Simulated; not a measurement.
BaAl₄ (I4/mmm, No. 139) was calculated with PBE (PAW).

Settings: plane-wave cutoff 520 eV, scalar-relativistic PAW data made under PBE.

Computed at the level's own relaxed cell.

Q: Estimate the volume per atom, lattice constant a and c axis length that the calculation returns.

A: 
- volume per atom = 23.65 Å³/atom
- lattice constant a = 4.570 Å
- c axis length = 11.328 Å

Note: the bulk modulus comes from volumes at which shape and atoms were relaxed.

Spin–orbit coupling is not included.

Computed values are for the static lattice.

The program is a quantum-chemistry and plane-wave code.
